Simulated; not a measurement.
Cost and result by functional for the adsorption energy of OH on the 1x1 (001) surface of C54 TiSi2 (cut with top plane 2 Si + Ti), one in a 1x1 cell, started at the site 'hollow Si-Si-Ti #2', in the program (plane waves, PAW). Single points on the PBE structure, on one kind of machine; costs are rough ratios of the slab run's core time (references not counted) to the cheapest single point. r2SCAN's cost holds its higher cutoff (500 against 420 eV). Differences are taken against r2SCAN for comparison alone: no measured value is at hand, so the table doesn't rank accuracy.

Host crystal: C54 TiSi2, a metal or without a clear band gap (PBE).

Slab: 14 atoms, 6.4 Å thick at the start under the adsorbate (thin: gaps and levels are the slab's own); k 8x8x1, smearing 0.1 eV, dipole-corrected; 6 atoms held, the rest relaxed; no symmetry held; no spin, no spin-orbit, no U, no dispersion correction. At the end it is bonded to Ti. In PBE it is, or lies within 0.03 eV of, the lowest of the starts that converged. These notes are the PBE run's. Adsorption energies are against H2O(g) − ½ H2(g). A negative adsorption energy means that the adsorbate is more stable on the surface than in its reference.

| functional | relative cost | adsorption energy (eV) | less r2SCAN (eV) |
|---|---|---|---|
| RPBE | 1 | -1.05 | 0.31 |
| r2SCAN | 2 | -1.36 | 0.00 |
| PBE (the relaxed run's value) | – | -1.17 | 0.20 |

The values span 0.31 eV, while the single points' costs differ by a factor of roughly 2. Differences are of unrounded values.

The program is a code for electronic structure.
